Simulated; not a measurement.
**KCl, response to strain**

Start from KCl in the rock salt structure (space group Fm-3m, No. 225; a = 6.243 Å). Axes: x, y, z lie along the cube axes.

Strains are applied to the cell and any free atomic positions relax; under biaxial strain the out-of-plane vector relaxes too.

All numbers come from PBEsol (plane waves to 420 eV, PAW, no spin-orbit coupling).

Notes on the quantities. energy relative to the base: free energy F. ratio −ε⊥/ε∥: the base keeps a residual pressure of about 0.009 GPa, which shifts the ratio by some hundredths at the smallest strains, up under compression and down under tension; its jump across zero strain is not physical.

| change | ratio −ε⊥/ε∥ | energy relative to the base |
|---|---|---|
| base | – | 0 meV/atom |
| biaxial strain −2.50 %, plane normal [111], relaxed out of plane | 1.03 | ___ |
| biaxial strain −1.67 %, plane normal [111], relaxed out of plane | 1.05 | +1.5 meV/atom |
| biaxial strain −1.25 %, plane normal [111], relaxed out of plane | 1.06 | +0.8 meV/atom |
| biaxial strain −0.83 %, plane normal [111], relaxed out of plane | 1.07 | +0.4 meV/atom |
| biaxial strain +0.42 %, plane normal [111], relaxed out of plane | – | +0.1 meV/atom |
| biaxial strain +0.83 %, plane normal [111], relaxed out of plane | 1.01 | +0.3 meV/atom |
| biaxial strain +1.25 %, plane normal [111], relaxed out of plane | 1.03 | +0.7 meV/atom |
| biaxial strain +1.67 %, plane normal [111], relaxed out of plane | 1.04 | +1.3 meV/atom |
| biaxial strain +2.08 %, plane normal [111], relaxed out of plane | 1.05 | ___ |

Problem. Some entries are withheld; estimate them.

Solution. 
- biaxial strain −2.50 %, plane normal [111], relaxed out of plane, energy relative to the base: +3.3 meV/atom
- biaxial strain +2.08 %, plane normal [111], relaxed out of plane, energy relative to the base: +2.1 meV/atom

Whether these cells are dynamically stable was not tested.

The program is a quantum-chemistry and plane-wave code.
